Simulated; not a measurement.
Cell and atoms of amorphous Si$_{24}$O$_{51}$Sb$_{2}$:

```
O51Sb2Si24
1.0
   10.54917     0.00000     0.00000
    0.00000    10.54917     0.00000
    0.00000     0.00000    10.54917
Si O Sb
24 51 2
Cartesian
  7.41339   8.43030   5.43446
  5.97485   2.75051   5.69331
  9.30127   3.90494   3.26063
  5.47170   7.14370   1.68025
  2.79997   7.28433   5.61828
  3.37366   1.43015   5.00250
 10.17537   0.80356   0.94384
  9.76087  10.36183   6.03329
  7.77478   5.31069   5.52531
  5.52764   6.90884   9.28444
  7.79249   1.35754   7.58979
  9.54451   2.96153   9.68912
  8.40673   5.59092   8.64387
  6.03680   9.47996   7.92646
  3.20455  10.03414   7.21761
  0.60955   1.37684   3.71287
  1.03927   5.37624   1.54578
  5.97100   0.30183   3.88392
  3.06630   7.00100   3.30873
  0.40242   7.07677   9.69333
  0.73744  10.00460   8.90680
  2.84999   5.90212   8.14144
  1.96996   3.52177   9.69585
  4.54300   2.14201  10.49158
  0.41817   0.54559  10.06368
  8.98760   4.75389   4.61942
  4.96722   6.60405   0.21171
  2.23895   6.15045   6.64532
  2.99284   2.27804  10.04858
  6.65519   8.23948   1.64289
  9.61805   2.34519   0.64732
  4.33612   2.66780   5.55153
  8.99468  10.33933   1.35575
  7.45763   6.84304   5.04194
  0.71995   0.83835   2.17143
  5.22680   3.42829   0.60089
  4.77226  10.37291   7.46102
  8.23449   5.18459   7.07997
  5.24466   0.79149  10.24165
  0.50943   3.16003   9.07303
  8.70383   1.03700   6.28113
  7.01789   6.29290   9.09761
  7.25141  10.50697   8.22613
  2.29024   5.86422   2.46159
  5.64569   8.54424   9.19339
  4.34478   0.37657   4.18972
 10.42806   4.73075   2.43997
  8.93722   8.98814   5.67039
  6.56582   2.36828   7.17503
  2.66808   0.68468   6.26942
  7.92302   3.71461   2.40217
  3.92759   6.51948   4.66370
  0.33015   6.56922   0.68666
  8.69187   4.34687   9.65857
 10.00359   2.51787   3.75988
  0.18014   0.21291   4.78798
  3.17625   8.57547   6.50670
  6.57847   1.64723   4.64007
  2.77817   4.33052   8.53754
  4.10222   7.80102   2.35355
  0.22954   8.66524   9.64375
  9.74004   6.51614   8.75900
  1.90238   6.72407   9.16706
  4.42442   6.35421   8.20729
  5.96257   5.79980   2.46653
  2.34151   9.99830   8.59228
  1.72849   4.29537   0.54353
  6.54126   8.42053   6.80948
  6.62408   9.45042   4.42510
  8.71928   1.95528   8.74341
  1.94332   7.78980   4.27512
  6.27968   0.51298   2.31782
  6.47136   4.28055   5.31526
  2.11874   1.94701   4.09199
  0.01228  10.15186   7.44661
  5.95143   3.84485   2.52760
  7.04226  10.03746   0.76344
```

Methods: PBE, scalar-relativistic without spin-orbit coupling; r2SCAN, scalar-relativistic without spin-orbit coupling; HSE06, scalar-relativistic without spin-orbit coupling. Neutral PBE cell, which sets geometry, pressure and energy: sampling: a 2×2×2 Γ-centred mesh; Fermi-Dirac width 0.02 eV; no spin polarisation. Exact exchange is cut at the faces of this 11 Å cell, which leaves hybrid gaps a finite-size error.

A CHGNet melt-quench gave the starting glass, which DFT then relaxed. O atoms were pushed apart during the dynamics, to hinder bonds among them. The hot cell started wider than the set density and was brought back towards it in steps. It is the lowest in DFT energy of 2 quenches. It is a model cell: composition and starting density were chosen by hand, and all elements were melted together. No dispersion term was used. The quench was far faster than any real one, so the model tends to hold more defects than a real film. One small periodic cell is one sample of the glass; other quenches scatter about these values. The volume was held where the preparation left it.

### Question
Give the pressure and the spacing of the highest filled and lowest empty levels.

### Answer

```json
{
 "Pressure on a 2×2×2 Γ-centred mesh": "8.2 kbar",
 "Largest force and stress component on that mesh (the relaxation ran on the zone centre alone)": "0.04 eV/Å and 2.0 GPa",
 "Level gap on a 2×2×2 Γ-centred mesh (PBE)": "3.49 eV",
 "Level gap at the zone centre (PBE)": "3.56 eV",
 "Level gap at the zone centre (r2SCAN)": "3.97 eV",
 "Level gap at the zone centre (HSE06)": "4.78 eV"
}
```

### Question
At PBE and the zone centre, how localised are the states just below and above the Fermi level (participation number: the atoms over which a state spreads)?

### Answer
The highest filled state is spread over 6.3 atoms' worth, largest on Sb77, with weights by element (charge in smoothed Voronoi cells) O 0.67, Sb 0.28, Si 0.05. The lowest empty state is spread over 8.0 atoms' worth, largest on Si24, with weights by element (charge in smoothed Voronoi cells) O 0.51, Si 0.27, Sb 0.22.

At PBE the levels at both edges of the gap are localised (band-tail or defect states).

Cut-offs for bonds: Si-Si 2.60 Å, Si-O 1.90 Å, Si-Sb 2.92 Å, O-O 1.58 Å, O-Sb 2.46 Å, Sb-Sb 3.25 Å. Two cations that share two anions don't count as bonded, nor two that share one unless they lie closer than Si-Si 2.38 Å, Si-Sb 2.68 Å, Sb-Sb 2.97 Å.

Added carriers, by the program with PBE, scalar-relativistic without spin-orbit coupling on the zone centre alone. Charged cells keep the cell fixed and stand in a uniform background, with no image correction, at a width of 0.01 eV; where the count is odd the moment is locked at 1 μB, unless the neutral cell bore moments. Each starts from the undistorted neutral geometry alone. PBE's self-interaction favours spread-out carriers, so it can miss traps that a hybrid finds.

### Question
What happens at PBE when the cell takes an extra electron and the atoms relax?

### Answer
Relaxation lowers the charged cell by 1.00 eV. The largest moves are Si24 0.46 Å, O36 0.25 Å, O39 0.24 Å, Sb76 0.18 Å. The level that holds the added charge spreads over 3.6 atoms' worth, most on Si24 (weight 0.49): a localised (trapped) carrier, which neighbours of that atom can share. O39 and Sb77, which start just outside the cut-off for a bond, come within it. Made neutral again at that geometry, the cell lies +1.37 eV from the neutral start.

### Question
What happens at PBE when the cell takes a hole and the atoms relax?

### Answer
Relaxation lowers the charged cell by 0.55 eV. The largest moves are O39 0.29 Å, O33 0.27 Å, O43 0.24 Å, O35 0.23 Å. The level that was emptied spreads over 5.9 atoms' worth, most on Sb77 (weight 0.31): a localised (trapped) carrier, which neighbours of that atom can share. O39 and Sb77, which start just outside the cut-off for a bond, come within it. Made neutral again at that geometry, the cell lies +0.72 eV from the neutral start.

A PBE run started with 1 μB on atoms that lack a bond or may hold spare charge lost its moments; other starts weren't tried.
